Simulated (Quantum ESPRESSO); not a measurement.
## A self-consistent single point of K (Im-3m, 1 atom in the cell) with Quantum ESPRESSO

Method of the run: PBE, PSlibrary PAW (PBE) pseudopotentials (plane waves; Quantum ESPRESSO).

Input:

```fortran
&CONTROL
 calculation = 'scf',
 prefix = 'pwscf',
 outdir = './work',
 pseudo_dir = './',
 tprnfor = .true.,
 tstress = .true.,
/
&SYSTEM
 ibrav = 0,
 nat = 1,
 ntyp = 1,
 ecutwfc = 50,
 ecutrho = 350,
 occupations = 'smearing',
 smearing = 'gaussian',
 degauss = 0.0073499,
/
&ELECTRONS
 conv_thr = 1.0d-9,
 mixing_beta = 0.7,
/
ATOMIC_SPECIES
K     39.0983  K.pbe-spn-kjpaw_psl.1.0.0.UPF
ATOMIC_POSITIONS {crystal}
K     0.00000000    0.00000000    0.00000000
K_POINTS {automatic}
9 9 9  0 0 0
CELL_PARAMETERS {angstrom}
  -2.67058400     2.67058400     2.67058400
   2.67058400    -2.67058400     2.67058400
   2.67058400     2.67058400    -2.67058400
```

Log, with long lists cut:

```
     file K.pbe-spn-kjpaw_psl.1.0.0.UPF: wavefunction(s)  3S renormalized
     Message from routine setup:
     using ibrav=0 with symmetry is DISCOURAGED, use correct ibrav instead
     G-vector sticks info
     --------------------
     sticks:   dense  smooth     PW     G-vecs:    dense   smooth      PW
     Sum        2005    1151    341                56807    24643    3997

     bravais-lattice index     =            0
     lattice parameter (alat)  =       8.7411  a.u.
     unit-cell volume          =     514.1328 (a.u.)^3
     number of atoms/cell      =            1
     number of atomic types    =            1
     number of electrons       =         9.00
     number of Kohn-Sham states=            9
     kinetic-energy cutoff     =      50.0000  Ry
     charge density cutoff     =     350.0000  Ry
     scf convergence threshold =      1.0E-09
     mixing beta               =       0.7000
     number of iterations used =            8  plain     mixing
     Exchange-correlation= SLA  PW   PBX  PBC
                           (   1   4   3   4   0   0   0)

     crystal axes: (cart. coord. in units of alat)
               a(1) = (  -0.577350   0.577350   0.577350 )
               a(2) = (   0.577350  -0.577350   0.577350 )
               a(3) = (   0.577350   0.577350  -0.577350 )

     reciprocal axes: (cart. coord. in units 2 pi/alat)
               b(1) = (  0.000000  0.866025  0.866025 )
               b(2) = (  0.866025  0.000000  0.866025 )
               b(3) = (  0.866025  0.866025  0.000000 )

     ./K.pbe-spn-kjpaw_psl.1.0.0.UPF
     Pseudo is Projector augmented-wave + core cor, Zval =  9.0
     Shape of augmentation charge: PSQ
     Using radial grid of 1165 points,  6 beta functions with:
     Q(r) pseudized with 0 coefficients

     atomic species   valence    mass     pseudopotential
     K                 9.00    39.09830     K ( 1.00)

     48 Sym. Ops., with inversion, found

   Cartesian axes

     site n.     atom                  positions (alat units)
         1        K      tau(   1) = (   0.0000000   0.0000000   0.0000000  )

     number of k points=    35  Gaussian smearing, width (Ry)=  0.0073
                       cart. coord. in units 2pi/alat
        k(    1) = (   0.0000000   0.0000000   0.0000000), wk =   0.0027435
        k(    2) = (   0.0962250   0.0962250   0.0000000), wk =   0.0329218
        k(    3) = (   0.1924501   0.1924501   0.0000000), wk =   0.0329218
   [... 32 lines left out ...]

     Dense  grid:    56807 G-vectors     FFT dimensions: (  54,  54,  54)

     Smooth grid:    24643 G-vectors     FFT dimensions: (  40,  40,  40)

     Initial potential from superposition of free atoms

     starting charge       8.9818, renormalised to       9.0000

     Self-consistent Calculation

     iteration #  1     ecut=    50.00 Ry     beta= 0.70
     Davidson diagonalization with overlap
     ethr =  1.00E-02,  avg # of iterations =  7.2

     Threshold (ethr) on eigenvalues was too large:
     Diagonalizing with lowered threshold

     Davidson diagonalization with overlap
     ethr =  1.36E-05,  avg # of iterations = 10.5

     total energy              =    -113.01064441 Ry
     estimated scf accuracy    <       0.00119944 Ry

     iteration #  2     ecut=    50.00 Ry     beta= 0.70
     Davidson diagonalization with overlap
     ethr =  1.33E-05,  avg # of iterations =  2.2

     total energy              =    -113.01085057 Ry
     estimated scf accuracy    <       0.00009487 Ry

     iteration #  3     ecut=    50.00 Ry     beta= 0.70
     Davidson diagonalization with overlap
     ethr =  1.05E-06,  avg # of iterations =  3.2

     total energy              =    -113.01086084 Ry
     estimated scf accuracy    <       0.00000631 Ry

     iteration #  4     ecut=    50.00 Ry     beta= 0.70
     Davidson diagonalization with overlap
     ethr =  7.01E-08,  avg # of iterations =  1.8

     total energy              =    -113.01086150 Ry
     estimated scf accuracy    <       0.00000006 Ry

     iteration #  5     ecut=    50.00 Ry     beta= 0.70
     Davidson diagonalization with overlap
     ethr =  6.62E-10,  avg # of iterations =  2.6

     total energy              =    -113.01086152 Ry
     estimated scf accuracy    <          3.7E-09 Ry

     iteration #  6     ecut=    50.00 Ry     beta= 0.70
     Davidson diagonalization with overlap
     ethr =  4.07E-11,  avg # of iterations =  2.1

     End of self-consistent calculation

          k = 0.0000 0.0000 0.0000 (  3055 PWs)   bands (ev):

   -30.4961 -13.9492 -13.9492 -13.9492  -0.4501   5.9066   5.9066   5.9067
     6.7823

          k = 0.0962 0.0962 0.0000 (  3066 PWs)   bands (ev):

   -30.4957 -13.9563 -13.9516 -13.9492  -0.3013   5.6550   5.7203   6.0216
     6.5765

   [... 33 blocks of this kind left out ...]

     the Fermi energy is     1.6638 ev

!    total energy              =    -113.01086152 Ry
     estimated scf accuracy    <          5.9E-12 Ry
     smearing contrib. (-TS)   =      -0.00024399 Ry
     internal energy E=F+TS    =    -113.01061753 Ry

     The total energy is F=E-TS. E is the sum of the following terms:
     one-electron contribution =     -36.57897809 Ry
     hartree contribution      =      19.35533432 Ry
     xc contribution           =     -11.16180207 Ry
     ewald contribution        =     -29.20517608 Ry
     one-center paw contrib.   =     -55.41999560 Ry

     convergence has been achieved in   6 iterations

     Forces acting on atoms (cartesian axes, Ry/au):

     atom    1 type  1   force =     0.00000000    0.00000000    0.00000000

     Total force =     0.000000     Total SCF correction =     0.000000

          total   stress  (Ry/bohr**3)                   (kbar)     P=       -1.93
  -0.00001310   0.00000000   0.00000000           -1.93        0.00        0.00
   0.00000000  -0.00001310   0.00000000            0.00       -1.93        0.00
   0.00000000   0.00000000  -0.00001310            0.00        0.00       -1.93

   JOB DONE.
```

The run converged in 6 iterations.

The starting cell comes from a database of computed structures (which also holds hypothetical and non-ambient phases and stackings), without a prior relaxation at this level. Its lattice was rescaled by a random factor within 2.5 % of one.
